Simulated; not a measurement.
# (CdO)4/(ZnS)4 wurtzite (10-10) superlattice on ZnS (CdO and ZnS held in this type, which need not be the stable form)

A (10-10) superlattice of 4 layers of CdO and 4 of ZnS (both in the wurtzite type), in-plane lattice that of ZnS; the cell holds Cd8O8Zn8S8 (CdO and ZnS held in this type, which need not be the stable form).

Methods: PBE (plane waves to 420 eV, PAW); HSE06 (plane waves to 420 eV, PAW); HSE06 with spin-orbit coupling (plane waves to 420 eV, PAW). Geometries and values that name no level are of the first. Values not marked SOC have no spin–orbit coupling; PBE gaps are too small against experiment. Its k-point mesh 8×5×2, Fermi–Dirac width 0.01 eV. HSE06 ran on meshes of its own (5×3×1); its edges and gaps are taken over the mesh and over extra points off it, mostly where PBE has its edges.

The period is 24.90 Å and the in-plane lattice vector is 3.845 Å. The strain of bulk CdO held on this lattice, in plane and along the normal comes out as +4.77 and +8.78 %, then -8.38 %, the PBE gap of the superlattice over the mesh and listed points off it is under 0.05 eV, a closing that PBE's small gaps can cause and the HSE06 gap of the superlattice over the mesh and listed points off it is 0.73 eV. The HSE06+SOC gap of the superlattice over the mesh and listed points off it is 0.72 eV.

```xyz
32
Lattice="3.8452 0.0000 0.0000 0.0000 6.3057 0.0000 0.0000 0.0000 24.8997" Properties=species:S:1:pos:R:3 pbc="T T T"
Cd     0.0000     0.2133     0.2127
O      0.0000     2.4883     0.0598
Cd     1.9226     3.4111     0.9277
O      1.9226     5.6836     1.0594
Cd     1.9226     0.2777     3.1164
O      1.9226     2.5710     3.0204
Cd     0.0000     3.4331     3.8744
O      0.0000     5.7225     3.9430
Cd     0.0000     0.2802     6.0245
O      0.0000     2.5697     5.9559
Cd     1.9226     3.4306     6.7825
O      1.9226     5.7238     6.8785
Cd     1.9226     0.2583     8.9713
O      1.9226     2.5307     8.8395
Cd     0.0000     3.3662     9.6863
O      0.0000     5.6412     9.8391
Zn     0.0000    -0.2023    11.7700
S      0.0000     2.1607    11.9514
Zn     1.9226     2.9464    13.0344
S      1.9226     5.3065    12.8985
Zn     1.9226    -0.2126    15.1292
S      1.9226     2.1458    15.2383
Zn     0.0000     2.9430    16.3345
S      0.0000     5.3021    16.2459
Zn     0.0000    -0.2098    18.4642
S      0.0000     2.1492    18.5528
Zn     1.9226     2.9402    19.6695
S      1.9226     5.2987    19.5604
Zn     1.9226    -0.2065    21.7642
S      1.9226     2.1537    21.9002
Zn     0.0000     2.9505    23.0287
S      0.0000     5.3135    22.8473
```
